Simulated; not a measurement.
Starting structure for a constructed model of the (111) surface of fcc Rh, (√3x√3)R30° surface alloy, Y on one Rh site of the top plane (bottom of the slab: a bare face, its two planes held).

```yaml
crystal:
  lattice:
    - [4.06233, 2.34539, 0.00000]
    - [-4.06233, 2.34539, 0.00000]
    - [0.00000, 0.00000, 27.50000]
  atoms:
    - { symbol: Rh, position: [0.00000, 0.66667, 0.29723] }
    - { symbol: Rh, position: [0.33333, 0.33333, 0.29723] }
    - { symbol: Rh, position: [0.66667, 0.00000, 0.29723] }
    - { symbol: Rh, position: [0.00000, 0.33333, 0.37764] }
    - { symbol: Rh, position: [0.33333, 0.00000, 0.37764] }
    - { symbol: Rh, position: [0.66667, 0.66667, 0.37764] }
    - { symbol: Rh, position: [0.00000, 0.00000, 0.45805] }
    - { symbol: Rh, position: [0.33333, 0.66667, 0.45805] }
    - { symbol: Rh, position: [0.66667, 0.33333, 0.45805] }
    - { symbol: Rh, position: [0.00000, 0.66667, 0.53846] }
    - { symbol: Rh, position: [0.33333, 0.33333, 0.53846] }
    - { symbol: Rh, position: [0.66667, 0.00000, 0.53846] }
    - { symbol: Rh, position: [0.00000, 0.33333, 0.61887] }
    - { symbol: Rh, position: [0.33333, 0.00000, 0.61887] }
    - { symbol: Rh, position: [0.66667, 0.66667, 0.61887] }
    - { symbol: Y, position: [0.00000, 0.00000, 0.70277] }
    - { symbol: Rh, position: [0.33333, 0.66667, 0.70277] }
    - { symbol: Rh, position: [0.66667, 0.33333, 0.70277] }
```

All values below come from PBE (plane waves to 420 eV, PAW).

Model: 18-atom slab, 11.2 Å thick at the start with caps and adatoms (thin: gaps and levels are the slab's own), 9x9x1 mesh, Fermi-Dirac 0.1 eV, dipole correction, 6 atoms held, the rest relaxed; start symmetry kept, larger cells not searched; no spin, no spin-orbit, no U. Held atoms (counted from 1): 1, 2, 3, 4, 5, 6.

Which atoms move most when this structure relaxes, how far, and what energy is gained?

the energy falls by 0.88 eV. It is one candidate, not shown to be the stable structure of the face. Moves over a fifth of the largest (Å, atoms counted from 1):

| atom | Δx | Δy | Δz |
|---|---|---|---|
| Y16 | 0.00 | 0.00 | 0.67 |
| Rh17 | 0.00 | 0.00 | -0.17 |
| Rh18 | 0.00 | 0.00 | -0.17 |

Path of the relaxation:

```tsv
step	E − E_final (eV)	largest force component (eV/Å)
1	0.880	2.035
2	0.441	1.377
3	0.121	0.858
4	0.009	0.206
6	0.000	0.014
```
